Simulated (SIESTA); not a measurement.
# A short convergence ladder for TaS₂ (R3m, 3 atoms in the cell)

```
CELL_PARAMETERS angstrom
      1.66047     0.95867     6.29677
     -1.66047     0.95867     6.29677
      0.00000    -1.91735     6.29677
ATOMIC_POSITIONS crystal
  Ta 0.83325 0.83325 0.83325
  S  0.41820 0.41820 0.41820
  S  0.58156 0.58156 0.58156
```

Base method: LDA PW92, numerical atomic orbitals DZP, PseudoDojo LDA standard norm-conserving potentials (rewritten from UPF to PSML) (SIESTA).

Base settings: XC.functional = LDA; XC.authors = PW92; potentials = PseudoDojo LDA standard; PAO.BasisSize = DZP; PAO.EnergyShift = 0.01 Ry; MeshCutoff = 350 Ry; kgrid.MonkhorstPack = 5 5 5; OccupationFunction = MP; OccupationMPOrder = 0; ElectronicTemperature = 0.1 eV.

**The force threshold of a relaxation**

On TaS2 (R3m, 3 atoms in the cell): one atom moved by 0.15 angstrom.

In this ladder: MD.TypeOfRun = CG; MD.Steps = 40.

The mesh stays at the base's, so the ladder's end is converged at best in this setting alone.

Only quantities that move along the ladder and can be compared are tabulated.

```tsv
MD.MaxForceTol	free energy less the last step's (meV/atom)	largest force left (eV/Å)	relaxation steps
0.2 eV/Ang	0.15	0.0962	4
0.1 eV/Ang	0.15	0.0962	4
0.05 eV/Ang	0.00	0.0122	6
0.03 eV/Ang	0.00	0.0122	6
0.02 eV/Ang	0.00	0.0122	6
0.01 eV/Ang	0.00	0.0031	9
0.005 eV/Ang	0.00	0.0031	9
0.001 eV/Ang	0.00	0.0009	13
```

Coarsest MD.MaxForceTol that holds the free energy within 0.1 meV/atom of the last step, with all finer ones: 0.05 eV/Ang; the step before is off by 0.15 meV/atom.

Coarsest MD.MaxForceTol that holds the largest force left within 0.005 eV/Å of the last step, with all finer ones: 0.01 eV/Ang; the step before is off by 0.011 eV/Å.

On the base run: the starting cell comes from a database of computed structures (which also holds hypothetical and non-ambient phases and stackings), without a prior relaxation at this level. Its lattice was rescaled by up to half a per cent. Spin polarisation is off; with an odd number of electrons in the cell that forces a metal, and a magnetic state may lie lower. Values carry the incompleteness of an atom-centred basis. In the base run, with a pressure of about -5 GPa the cell is away from its equilibrium volume at this level. Without a gap this mesh is coarse (it stands for a supercell whose shortest vector is 17 Å).
